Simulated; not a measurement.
H on the 1x1 (0001) surface of hexagonal WC (cut with top plane W), one in a 2x2 cell, started at the site 'over C at depth 1.4 Å'

Host crystal: hexagonal WC, a metal or without a clear band gap (PBE).

The numbers are results of PBE (plane waves to 420 eV, PAW), not measurements.

Set-up: 29 atoms, 8.4 Å thick at the start under the adsorbate (thin: gaps and levels are the slab's own); mesh 6x6x1; 0.1 eV smearing; dipole correction on; 12 atoms held, the rest relaxed; symmetry of the start imposed; no spin, no spin-orbit, no U, no dispersion correction. At the end it is bonded to 3 W. In PBE this state lies 0.15 eV over the lowest of the starts that converged ('bridge W-W (span 2.9 Å)').

- adsorption energy against ½ H2(g) = -0.74 eV
- work function of the top face = 4.43 eV
- change of the work function = -0.47 eV
- change of the step from the bottom to the top vacuum level, against the clean slab = -0.46 eV
- energy released by relaxation = 0.032 eV
- height of the binding atom over the mean of the host atoms within 0.3 Å of the top one = 1.062 Å
- nearest host atoms of the binding atom = W at 2.01 Å, W at 2.01 Å, W at 2.01 Å
- largest move of a host atom = 0.03 Å
- cost = roughly 5 core-minutes

A negative adsorption energy means that the adsorbate is more stable on the surface than in its reference.
